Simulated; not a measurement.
Here is the system:

A slab with vacuum along the third vector:

```
CELL_PARAMETERS angstrom
      4.17597     0.00000     0.00000
      0.00000     4.17597     0.00000
      0.00000     0.00000    29.00000
ATOMIC_POSITIONS crystal
  Ba 0.00000 0.00000 0.28961
  O  0.50000 0.50000 0.28421
  O  0.00000 0.50000 0.35611
  O  0.50000 0.00000 0.35611
  Sn 0.50000 0.50000 0.35514
  Ba 0.00000 0.00000 0.42876
  O  0.50000 0.50000 0.42793
  O  0.00000 0.50000 0.50000
  O  0.50000 0.00000 0.50000
  Sn 0.50000 0.50000 0.50000
  Ba 0.00000 0.00000 0.57124
  O  0.50000 0.50000 0.57207
  O  0.00000 0.50000 0.64389
  O  0.50000 0.00000 0.64389
  Sn 0.50000 0.50000 0.64486
  Ba 0.00000 0.00000 0.71039
  O  0.50000 0.50000 0.71579
```

Slab: 17 atoms, Ba4O10Sn3, 12.5 Å thick at the start; k 6x6x1, smearing 0.025 eV, dipole-corrected; all atoms relaxed; symmetry of the start imposed; no spin, no spin-orbit, no U.

Question: What ionisation potential (bulk valence edge below the top vacuum level) does PBE run with an electronic-structure code give?

Answer: 3.96 eV
